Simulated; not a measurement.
CsGeBr3 (Pm-3m, No. 221; start mp-570223): smallest direct gap on the k points sampled by level of theory

No measured value is used here.

Task: Put these levels in order of the smallest direct gap on the k points sampled that they give for CsGeBr3 (Pm-3m, No. 221; start mp-570223), smallest first: HSE06, LDA, PBE0, r²SCAN.

Result: LDA (0.38 eV), r²SCAN (0.51 eV), HSE06 (0.85 eV), PBE0 (1.46 eV)

Computed values are for a static lattice. Levels without +SOC have no spin–orbit coupling; where heavier elements are present it shifts gaps, mostly down, and can invert bands.  Values are at the PBEsol cell. Cutoffs and k meshes differ between the levels. The program's density-functional and Hartree–Fock values are scalar-relativistic unless marked +SOC, with PAW data made under PBE.

A start named mp-… is a Materials Project structure, which can be a computed phase never made.
